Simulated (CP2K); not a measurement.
CP2K run on LiI (Fm-3m, 2 atoms in the cell): self-consistent single point.

Level of theory: LDA (Pade form), GPW, DZVP-MOLOPT-SR-GTH basis, GTH-PADE potentials (GTH_POTENTIALS) in CP2K 2026.2.

```xyz
2
Lattice="4.1401 0.0000 0.0000 2.0700 3.5854 0.0000 2.0700 1.1951 3.3804" Properties=species:S:1:pos:R:3 pbc="T T T"
Li     0.0000     0.0000     0.0000
I      4.1401     2.3903     1.6902
```

Reference input (self-consistent single point, DFT PBE, GPW, DZVP-MOLOPT-SR-GTH basis, GTH-PBE potentials (GTH_POTENTIALS)): CUTOFF = 400 Ry; REL_CUTOFF = 60 Ry; KPOINTS/SCHEME = MONKHORST-PACK 8 8 8; GAMMA_CENTERED = T; XC_FUNCTIONAL = PBE; Li/BASIS_SET = DZVP-MOLOPT-SR-GTH-q3; Li/POTENTIAL = GTH-PBE-q3; I/BASIS_SET = DZVP-MOLOPT-SR-GTH-q7; I/POTENTIAL = GTH-PBE-q7; METHOD = GPW; EPS_DEFAULT = 1e-10; NGRIDS = 4. This run's input differs from it in these lines:

```diff
@@ -39,3 +39,3 @@
     &XC
-      &XC_FUNCTIONAL PBE
+      &XC_FUNCTIONAL PADE
       &END XC_FUNCTIONAL
@@ -70,3 +70,3 @@
       BASIS_SET DZVP-MOLOPT-SR-GTH-q3
-      POTENTIAL GTH-PBE-q3
+      POTENTIAL GTH-PADE-q3
     &END KIND
@@ -74,3 +74,3 @@
       BASIS_SET DZVP-MOLOPT-SR-GTH-q7
-      POTENTIAL GTH-PBE-q7
+      POTENTIAL GTH-PADE-q7
     &END KIND
```

Log, with long lists cut:

```
 SCF WAVEFUNCTION OPTIMIZATION

  Step     Update method      Time    Convergence         Total energy    Change
     1 NoMix/Diag. 0.20E+00      -     0.80937457       -19.0420651305 -1.90E+01
     2 Broy./Diag. 0.20E+00      -     0.00499840       -19.0118559802  3.02E-02
     3 Broy./Diag. 0.20E+00      -     0.01685008       -18.9886452854  2.32E-02
     4 Broy./Diag. 0.20E+00      -     0.00163265       -19.0028563769 -1.42E-02
     5 Broy./Diag. 0.20E+00      -     0.00124282       -18.9935874890  9.27E-03
     6 Broy./Diag. 0.20E+00      -     0.00005049       -18.9913838555  2.20E-03
     7 Broy./Diag. 0.20E+00      -     0.00005216       -18.9915880576 -2.04E-04
     8 Broy./Diag. 0.20E+00      -     0.00000342       -18.9916700539 -8.20E-05
     9 Broy./Diag. 0.20E+00      -     0.00000671       -18.9916633217  6.73E-06
    10 Broy./Diag. 0.20E+00      -     0.00000008       -18.9916620384  1.28E-06
  *** SCF run converged in    10 steps ***

  Overlap energy of the core charge distribution:               0.00000000000002
  Self energy of the core charge distribution:                -31.03042709512659
  Core Hamiltonian energy:                                      5.20993995096638
  Hartree energy:                                              10.83291655431706
  Exchange-correlation energy:                                 -4.00409144859924

  Total energy:                                               -18.99166203844237

 ENERGY| Total FORCE_EVAL ( QS ) energy [hartree]            -18.991662197839361

 FORCES| Atomic forces [hartree/bohr]
 FORCES|   Atom     x               y               z               |f|
 FORCES|      1 -3.49939373E-16  4.18904762E-16 -7.16201895E-17   5.50516317E-16
   [... lines left out ...]

 STRESS| Analytical stress tensor [bar]
 STRESS|                        x                   y                   z
 STRESS|      x       -6.47362707080E+02   2.69261590035E-04   3.33369697612E-04
 STRESS|      y        2.69261590035E-04  -6.47399370352E+02   1.89690001609E-02
 STRESS|      z        3.33369697612E-04   1.89690001609E-02  -6.47376575042E+02
 STRESS| 1/3 Trace                                            -6.47379550825E+02
```

The run converged in 10 iterations. Against the reference run the pressure goes from 2.39 to -0.06 GPa and the gap on the mesh goes from 4.389 to 4.310 eV.

The starting cell comes from a database of computed structures (which also holds hypothetical and non-ambient phases and stackings), without a prior relaxation at this level. Its lattice was rescaled by a random factor within 2.5 % of one. Spin-orbit coupling is off. Values carry the incompleteness of an atom-centred basis.
